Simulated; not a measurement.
An input for Ru-slab alone, frozen as in the stack:

Input:
```yaml
crystal:
  lattice:
    - [4.620278379, -0.000000028, 0.0]
    - [-2.310139165, 4.001278463, 0.0]
    - [0.0, 0.0, 32.71]
  atoms:
    - { symbol: Ru, position: [0.334570475, 0.334503294, 0.275490282] }
    - { symbol: Ru, position: [0.665496706, 1.000067181, 0.275490282] }
    - { symbol: Ru, position: [-0.000067181, 0.665429525, 0.275490282] }
    - { symbol: Ru, position: [0.333555714, 1.000017815, 0.339442931] }
    - { symbol: Ru, position: [0.666462101, 0.666444286, 0.339442931] }
    - { symbol: Ru, position: [-0.000017815, 0.333537899, 0.339442931] }
    - { symbol: Ru, position: [0.333947867, 0.334029823, 0.404799191] }
    - { symbol: Ru, position: [0.665970177, 0.999918044, 0.404799191] }
    - { symbol: Ru, position: [0.000081956, 0.666052133, 0.404799191] }
    - { symbol: Ru, position: [0.325552198, 1.000404414, 0.469717923] }
    - { symbol: Ru, position: [0.674852217, 0.674447802, 0.469717923] }
    - { symbol: Ru, position: [-0.000404414, 0.325147783, 0.469717923] }
  symmetry: { detect: true }
basis:
  ecutwfc: 420
  ecutrho_ratio: 4
  xc_grid: 2
kpoints:
  mp_grid: { grid: [9, 9, 1] }
hamiltonian:
  xc: pbe
  dispersion: d3bj
  pseudopotentials: { kind: paw }
scf:
  n_extra_bands: 30
  occupations: { method: fermi_dirac, width: 0.05 }
output:
  forces: true
  eigenvalues: true
efield:
  axis: 3
  dipole_correction: true
```

Level of theory: PBE+D3(BJ) (plane waves to 420 eV, PAW). No spin–orbit coupling; the runs are not spin-polarised. Its k-point mesh 9×9×1, Fermi–Dirac width 0.05 eV. A dipole correction is on.

Problem. What does the end of the output print (band table and long remarks left out, numbers rounded to eight decimals)?

Solution. 
```
SCF converged after 9 iterations
an eigenvalue changed by more than its tolerance at an iteration that met the thresholds in force, so the SCF went on 1 time …
Free energy (F): -70543.636530 eV
Harris-Foulkes:  -70543.636530 eV  (|F-HF|=2.27e-8)
Internal energy: -70543.515721 eV  (E = F + TS)
E sigma→0 (E₀):  -70543.576126 eV
Entropy (-TS):   -0.120810 eV (-10.067 meV/atom)
Fermi energy:    2.670164 eV
Dipole field:    D = -0.000425 V/Å  (p = -0.001419 e·Å, saw-weighted, corrected)
Work function:   Φ+ = 5.0971 eV   Φ− = 5.0832 eV
Levels:          The Fermi level and band energies are counted from a zero that moves with the ramp; work functions are not
--- Per-component energies (eV) ---
  E_band       = -4626.452575
  E_kinetic    = 6173.878196
  E_local      = -562024.778629  (includes V_loc(G=0)·N_el)
  E_nonlocal   = 4123.384307
  E_hartree    = 276315.382292
  E_xc         = -2282.771823
  E_vxc        = -2865.254142  (∫ρ·V_xc dr)
  E_paw        = -41531.554556  (= ΣΔE_a)
  E_vpaw       = -2664.433127  (= ΣTr[D̂ρ^β])
  E_aug_tail   = -0.002361  (compensation charges beyond the density's cutoff)
  E_efield     = 0.000000  (sawtooth field / dipole correction)
  E_vefield    = -0.000643  (∫n·V_field dr)
  E_ewald      = 248688.605560
  E_disp       = -5.658707  (pairwise vdW)
  E_smearing   = -0.120810  (= −TS)
  E_closure    = 0.000000  (closes the sum)
  Σ components = -70543.636530   (vs F -70543.636530, Δ=0.00e0)
--- Forces (eV/Å), atoms counted from 1 ---
  atom   1  Ru    -0.02999268    -0.04333075     0.01527016
  atom   2  Ru     0.05252187    -0.00430905     0.01527016
  atom   3  Ru    -0.02252919     0.04763980     0.01527016
  atom   4  Ru    -0.01771972    -0.00217276    -0.05921471
  atom   5  Ru     0.00697819     0.01643211    -0.05921471
  atom   6  Ru     0.01074153    -0.01425934    -0.05921471
  atom   7  Ru    -0.01669579    -0.04187691     0.35218121
  atom   8  Ru     0.04461436     0.00647947     0.35218121
  atom   9  Ru    -0.02791857     0.03539743     0.35218121
  atom  10  Ru     0.48481915    -0.01833751    -0.30823635
  atom  11  Ru    -0.25829033    -0.41069694    -0.30823635
  atom  12  Ru    -0.22652882     0.42903446    -0.30823635
  max |Σ_I F_I| component: 9.23e-7 eV/Å
```

Cost: roughly 90 core-seconds.
